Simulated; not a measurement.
Ti$_{3}$SiC$_{2}$ (P6_3/mmc), PBEsol, DFPT electron-phonon coupling, linearised Boltzmann equation: phonon-limited resistivity 14.5 μΩ·cm at 300 K along y (a = (3.04, 0.00, 0.00) Å; b = (-1.52, 2.63, 0.00) Å; c = (0.00, 0.00, 17.58) Å), 21.1 μΩ·cm at 400 K, current-weighted mean free path 12.1 nm, Drude plasma energy 4.25 eV.

Q: Estimate the electronic thermal conductivity at 300 K by the Wiedemann-Franz law (L₀ = 2.44×10⁻⁸ W·Ω/K²).

A: L₀T/ρ = 2.44×10⁻⁸ × 300/(14.5×10⁻⁸) = 50.5 W/(m·K). Inelastic scattering puts the true Lorenz number somewhat under L₀ near and below the Debye temperature.

Q: What is the classical skin depth at 100 GHz (nonmagnetic, μ₀ = 1.257×10⁻⁶ H/m)?

A: δ = √(ρ/(π f μ₀)) = 606 nm.

Q: What temperature coefficient of resistance follows, and how does it compare with 1/T?

A: (ρ₄₀₀ − ρ₃₀₀)/(100 K × ρ₃₀₀) = 4.55×10⁻³ K⁻¹, against 1/T = 3.33×10⁻³ K⁻¹ for a resistivity proportional to T. It lies higher because phonons are still being populated at 300 K; impurities would add a constant and lower it.

A metal at this level (no band gap). Only scattering by harmonic phonons is included (no impurities, grain boundaries, electron-electron scattering or thermal expansion). Spin-orbit coupling is left out. Halving the electron mesh (32x32x8) moves the resistivity by up to 3 % at 300 K, the mean free path by up to 10 %. Smearing 0.20 eV; phonons on a 5x5x1 q mesh, which this run doesn't test.
